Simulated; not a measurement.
A computed series for HfB2: response to strain

Consider HfB$_{2}$ (space group P6/mmm, No. 191; a = 3.1457 Å, c = 3.4863 Å; relaxed with 0.1 eV smearing). Axes: x lies along a and z along c of the hexagonal cell.

Strains are applied to the cell and any free atomic positions relax.

The values are results of plane-wave PAW DFT at the PBE level (unnamed code 420 eV), no spin-orbit coupling, not measurements.

Notes on the quantities. energy relative to the base: free energy F.

| uniaxial strain ε_xx (%) | energy relative to the base (meV/atom) |
|---|---|
| -3 | 17.8 |
| -2.5 | ? |
| -2 | 7.7 |
| -1.5 | 4.3 |
| -1 | 1.9 |
| -0.5 | 0.5 |
| 0 | 0.0 |

**Question.** Fit ΔE = Aε² + Bε³ (ε in %) to the rows shown and predict the withheld row.

**Answer.** Least squares on the printed values gives A = 1.84 and B = -0.047 meV/atom (largest residual 0.0 meV/atom); this predicts 12.2 meV/atom, and the run gives 12.2 meV/atom, in agreement.

Stability against distortions was not tested. The final runs are not spin-polarised.
